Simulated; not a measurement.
The (11-21) surface of trigonal Te in its 1x1 cell, outermost plane spacing 0.97 Å in the ideal cut (one of several cuts of this face)

Method: PBE with D3(BJ) dispersion (plane waves to 420 eV, PAW).

Slab: 18 atoms, 11.8 Å thick at the start; k 6x6x1, smearing 0.1 eV, dipole-corrected; all atoms relaxed; no symmetry held; no spin, no spin-orbit, no U.

```yaml
surface energy (mean of two unlike faces): 0.40 J/m²
surface energy before relaxation (mean of two unlike faces): 0.75 J/m²
work_function_of_the_top_face: 4.46 eV
energy_released_by_relaxation: 2.12 eV
cost: very roughly 60 core-minutes
```
